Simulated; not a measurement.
A set of related cells and their work function (top / bottom face where they differ).

Cell A: a slab of Al (fcc, Fm-3m) cut along (111), 30 atoms, hexagonal cell of 5.71 Å (28.3 Å²), symmetry P-3m1, 15.8 Å thick under 16 Å of vacuum, in-plane vectors held at the crystal's; planes from bottom to top: N | Al4 × 7 | N; added, foreign or displaced atoms, above the top plane and below the bottom plane: two times N bound to 3 Al at 1.84 Å; spin state with PBE: run without spin, k-point mesh 9×9×1.
```
CELL_PARAMETERS angstrom
      5.71499     0.00000     0.00000
      2.85750     4.94933     0.00000
      0.00000     0.00000    31.70983
ATOMIC_POSITIONS crystal
  Al 0.00449 0.00449 0.27458
  Al 0.16667 0.16667 0.35227
  Al 0.83317 0.33342 0.42586
  Al 0.00000 0.00000 0.50000
  Al 0.16667 0.16667 0.57294
  Al 0.83699 0.33150 0.64672
  Al 0.99551 0.99551 0.72542
  Al 0.00449 0.49102 0.27458
  Al 0.16301 0.66850 0.35328
  Al 0.83333 0.83333 0.42706
  Al 0.00000 0.50000 0.50000
  Al 0.16683 0.66658 0.57414
  Al 0.83333 0.83333 0.64773
  Al 0.99551 0.50898 0.72542
  Al 0.49102 0.00449 0.27458
  Al 0.66850 0.16301 0.35328
  Al 0.33342 0.33342 0.42586
  Al 0.50000 0.00000 0.50000
  Al 0.66658 0.16683 0.57414
  Al 0.33150 0.33150 0.64672
  Al 0.50898 0.99551 0.72542
  Al 0.50000 0.50000 0.28399
  Al 0.66850 0.66850 0.35328
  Al 0.33342 0.83317 0.42586
  Al 0.50000 0.50000 0.50000
  Al 0.66658 0.66658 0.57414
  Al 0.33150 0.83699 0.64672
  Al 0.50000 0.50000 0.71601
  N  0.16667 0.16667 0.74845
  N  0.83333 0.83333 0.25155
```

Cell B: a slab of composition Al14N2 built on Al (fcc, Fm-3m) (111), with 12 atoms on that crystal's sites, 16 atoms, oblique cell of 5.71 × 2.86 Å (14.1 Å²), symmetry P2/m, 15.7 Å thick under 16 Å of vacuum, in-plane vectors held at the crystal's; planes from bottom to top: AlN | Al | Al2 × 5 | Al | AlN; foreign atoms: two times N bound to 3 Al at 1.79–1.81 Å; spin state with PBE: run without spin, k-point mesh 9×18×1.
```
CELL_PARAMETERS angstrom
      5.71499     0.00000     0.00000
      1.42875     2.47466     0.00000
      0.00000     0.00000    31.70983
ATOMIC_POSITIONS crystal
  Al 0.05292 0.94708 0.26196
  Al 0.16376 0.33624 0.35107
  Al 0.83658 0.66342 0.42652
  Al 0.00000 0.00000 0.50000
  Al 0.16342 0.33658 0.57348
  Al 0.83624 0.66376 0.64893
  Al 0.94708 0.05292 0.73804
  Al 0.52120 0.97880 0.27768
  Al 0.66792 0.33208 0.35329
  Al 0.33565 0.66435 0.42545
  Al 0.50000 0.00000 0.50000
  Al 0.66435 0.33565 0.57455
  Al 0.33208 0.66792 0.64671
  Al 0.47880 0.02120 0.72232
  N  0.15346 0.34654 0.74834
  N  0.84654 0.65346 0.25166
```

Cell C: a slab of composition Al7N2 built on Al (fcc, Fm-3m) (111), with 5 atoms on that crystal's sites, 9 atoms, hexagonal cell of 2.86 Å (7.1 Å²), symmetry P-3m1, 16.1 Å thick under 16 Å of vacuum, in-plane vectors held at the crystal's; planes from bottom to top: AlN | Al × 5 | AlN; foreign atoms: two times N bound to 3 Al at 1.67 Å; spin state with PBE: run without spin, k-point mesh 18×18×1.
```
CELL_PARAMETERS angstrom
      2.85750     0.00000     0.00000
      1.42875     2.47466     0.00000
      0.00000     0.00000    31.70983
ATOMIC_POSITIONS crystal
  Al 0.00000 0.00000 0.25351
  Al 0.33333 0.33333 0.35174
  Al 0.66667 0.66667 0.42637
  Al 0.00000 0.00000 0.50000
  Al 0.33333 0.33333 0.57363
  Al 0.66667 0.66667 0.64826
  Al 0.00000 0.00000 0.74649
  N  0.33333 0.33333 0.75416
  N  0.66667 0.66667 0.24584
```

All numbers come from an electronic-structure code, plane waves with PAW, the program's default PAW set, cutoff 420 eV. The structures are at rest with PBE, within the held lattices. Neutral cells; Fermi-Dirac smearing of at most 0.10 eV in the solids, energies taken to zero width. Larger cells are relaxed from a start prepared with the learned potential CHGNet till forces fall under 0.03 eV/Å, which some starts already meet. No structure search was made; lower ones may exist. Values are for these cell sizes. A dispersion term ran beside these levels; it doesn't touch the electrons. Vacuum level less Fermi level; the slabs are metallic.

Q: What does PBE give for the work function (top / bottom face where they differ) of each cell (eV)?

A: 
```
cell   PBE
----  ----
A     4.60
B     4.74
C     5.49
```

With PBE the top face's value is lowest for A and highest for C.
